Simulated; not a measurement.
A bare Cu wire cut from fcc along [100], 25 atoms a period, relaxed period 2.556 Å, atoms relaxed at each strain. On relaxing, the thin wire shrank strongly along its axis and widened across it, from fcc to a body-centred tetragonal packing. The stiffness below is that of this collapsed structure, not of an fcc wire.

| strain | energy (meV a period) | axial force (nN) |
|---|---|---|
| -0.015 | +26.0 | -2.25 |
| +0.015 | +21.7 | +1.65 |

Method: PBE (plane waves to 420 eV, PAW). Mesh 1×1×18. No spin polarisation. One-dimensional cell, 18.5 Å wide. An idealised model, started from the bulk lattice. It keeps the symmetry and the number of atoms a period of its start, so it need not be a minimum against all distortions. Buckling under compression is shut out by symmetry and the short period. Energies are free energies at a Fermi–Dirac width of 0.05 eV, from the unstrained cell.

Largest distance between nuclei across the axis 11.8 Å.

Work out the axial stiffness dF/dε in two ways, and what it means for a modulus.

From the forces: (+1.65 − (-2.25))/0.030 = 130 nN. From the energies: (E₊ + E₋)/(ε² c) = 0.0477 eV/(0.015² × 2.556 Å) = 82.9 eV/Å = 133 nN. The two agree to within 3 %. A modulus needs an area, which is a convention at this size: a disc as wide as the nuclei (11.8 Å) gives 119 GPa, one 2.5 Å wider 81 GPa.
